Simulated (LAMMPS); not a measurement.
Simulation of a graphene sheet along its zigzag direction (stresses and fluxes for a thickness of 3.35 Å), 864 atoms, pulled at 3e+09 /s and 300 K to an engineering strain of 0.4.

Method: classical MD, pair style lcbop, file C.lcbop; code LAMMPS.

Question: Estimate the Poisson ratio across the second axis, the mean stress over the last third, the Young's modulus (slope to 2 % strain), the largest stress for this model.

Answer: Poisson ratio across the second axis: 0.17; mean stress over the last third: 110 GPa; Young's modulus (slope to 2 % strain): 830 GPa; largest stress: 130 GPa, reached at the very end of the pull with the sheet still unbroken, so it is set by the final strain and isn't the model's strength.

Caution: the potential's cutoff function between first and second neighbours stiffens stretched bonds, which raises strength and failure strain. Caution: nuclei are classical, which matters for such light atoms.
